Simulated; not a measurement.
Start of a relaxation of (Si)7/(AlP)7 zinc blende (110) superlattice on Si +3.0%:

```xyz
28
Lattice="3.9851 0.0000 0.0000 0.0000 5.6314 0.0000 0.0000 0.0000 26.6829" Properties=species:S:1:pos:R:3 pbc="T T T"
Si     0.0000     0.0000     0.0000
Si     1.9926     1.4078     0.0000
Si     1.9926     2.8157     1.8939
Si     0.0000     4.2235     1.8939
Si     0.0000     0.0000     3.7878
Si     1.9926     1.4078     3.7878
Si     1.9926     2.8157     5.6817
Si     0.0000     4.2235     5.6817
Si     0.0000     0.0000     7.5756
Si     1.9926     1.4078     7.5756
Si     1.9926     2.8157     9.4695
Si     0.0000     4.2235     9.4695
Si     0.0000     0.0000    11.3634
Si     1.9926     1.4078    11.3634
Al     1.9926     2.8157    13.2693
P      0.0000     4.2235    13.2693
Al     0.0000     0.0000    15.1872
P      1.9926     1.4078    15.1872
Al     1.9926     2.8157    17.1052
P      0.0000     4.2235    17.1052
Al     0.0000     0.0000    19.0231
P      1.9926     1.4078    19.0231
Al     1.9926     2.8157    20.9411
P      0.0000     4.2235    20.9411
Al     0.0000     0.0000    22.8590
P      1.9926     1.4078    22.8590
Al     1.9926     2.8157    24.7770
P      0.0000     4.2235    24.7770
```

The numbers are results of PBE (plane waves to 420 eV, PAW), not measurements. No spin–orbit coupling. Its k-point mesh 6×4×1, Fermi–Dirac width 0.01 eV.

Held fixed: cell quantities a, b, angles; free forces relaxed under 0.02 eV/Å.

Question: What does it relax into, and how much energy is released?

Answer: The energy falls by 0.230 eV, and the end has space group Pmm2, which the start had and the run cannot lower.

```xyz
28
Lattice="3.9851 0.0000 0.0000 0.0000 5.6314 0.0000 0.0000 0.0000 26.8651" Properties=species:S:1:pos:R:3 pbc="T T T"
Si     0.0000    -0.0542     0.0118
Si     1.9926     1.3130    -0.0089
Si     1.9926     2.7106     1.9136
Si     0.0000     4.0897     1.8884
Si     0.0000    -0.0940     3.8024
Si     1.9926     1.2875     3.8180
Si     1.9926     2.7196     5.7205
Si     0.0000     4.1017     5.7205
Si     0.0000    -0.0940     7.6385
Si     1.9926     1.2875     7.6229
Si     1.9926     2.7106     9.5273
Si     0.0000     4.0897     9.5525
Si     0.0000    -0.0542    11.4291
Si     1.9926     1.3130    11.4499
Al     1.9926     2.8851    13.3595
P      0.0000     4.3035    13.3688
Al     0.0000     0.1326    15.2953
P      1.9926     1.5096    15.3229
Al     1.9926     2.9381    17.2371
P      0.0000     4.3205    17.2197
Al     0.0000     0.1214    19.1530
P      1.9926     1.5032    19.1530
Al     1.9926     2.9381    21.0690
P      0.0000     4.3205    21.0863
Al     0.0000     0.1326    23.0108
P      1.9926     1.5096    22.9831
Al     1.9926     2.8851    24.9465
P      0.0000     4.3035    24.9372
```
